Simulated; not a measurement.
# Fe3C (space group P6_322, No. 182; ferromagnetic; a cell from a computed database, its experimental status unchecked)

```
Fe3C
1.0
    4.57169     0.00000     0.00000
   -2.28585     3.95920     0.00000
    0.00000     0.00000     4.24854
Fe C
6 2
Cartesian
 -1.55505   2.69342   2.12427
  1.46160   0.00000   0.00000
  0.73080   1.26578   2.12427
 -0.73080   1.26578   0.00000
  3.11010   0.00000   2.12427
  1.55505   2.69342   0.00000
  2.28585   1.31973   3.18640
  0.00000   2.63947   1.06213
```

The values are results of PBEsol (PAW, scalar-relativistic without spin-orbit coupling), not measurements. k-mesh 12×12×11 (Γ-centred); smearing 0.05 eV (Fermi–Dirac).

The volume per atom comes out as 9.61 Å³. The density comes out as 7.75 g/cm³ and the band gap comes out as zero. The magnetic state is ferromagnetic and the total energy comes out as -3398.317 eV/atom (σ→0; compares only within this code and set-up).

The magnetic state is the one reached from the starting moments; the real material's order can differ, and small cells can't hold many antiferromagnetic ones. Relaxations started from symmetric cells, and stability against distortions was not tested.
